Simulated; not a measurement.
Base system: InAgTe2 in the chalcopyrite structure (space group I-42d, No. 122; a = 6.354 Å, c = 12.637 Å). Axes: x, y, z lie along a, b, c of the conventional cell.

Structures relaxed with LDA/PAW, no SOC.

Base:

Simulated powder pattern, Cu Kα1, λ = 1.54056 Å (kinematic, ideal powder, no thermal factors, no anomalous dispersion; the 14 strongest lines at most, above 2 %, up to 2θ = 90°):

```csv
2θ (°),I/Imax (%),hkl
24.29,100,(112)
40.11,26,(220)
40.22,52,(204)
47.44,32,(312)
47.65,16,(116)
58.02,8.5,(400)
58.37,4.3,(008)
63.82,6.3,(332)
63.99,13,(316)
72.95,17,(424)
73.18,8.5,(228)
78.11,7.0,(512)
78.57,3.7,(1 1 10)
86.90,5.5,(408)
```

After one change:

Simulated powder pattern, Cu Kα1, λ = 1.54056 Å (kinematic, ideal powder, no thermal factors, no anomalous dispersion; the 14 strongest lines at most, above 2 %, up to 2θ = 90°):

| 2θ (°) | I/Imax (%) |
|---|---|
| 24.35 | 100 |
| 40.11 | 26 |
| 40.38 | 52 |
| 47.48 | 32 |
| 47.96 | 16 |
| 58.02 | 8.6 |
| 58.85 | 4.2 |
| 63.85 | 6.4 |
| 64.25 | 13 |
| 73.06 | 17 |
| 73.62 | 8.4 |
| 78.14 | 7.0 |
| 78.50 | 3.5 |
| 87.31 | 5.5 |

### Question
Which of these changes matches the shifts?
A) uniaxial strain ε_zz = −3.00 %
B) uniaxial strain ε_zz = −2.25 %
C) uniaxial strain ε_zz = −1.50 %
D) uniaxial strain ε_zz = −0.75 %

### Answer
D, uniaxial strain ε_zz = −0.75 %. Its volume per atom is 31.64 Å³ against 31.88 Å³, and its space group is I-42d (No. 122).

Whether these cells are dynamically stable was not tested. All final runs are without spin polarisation.
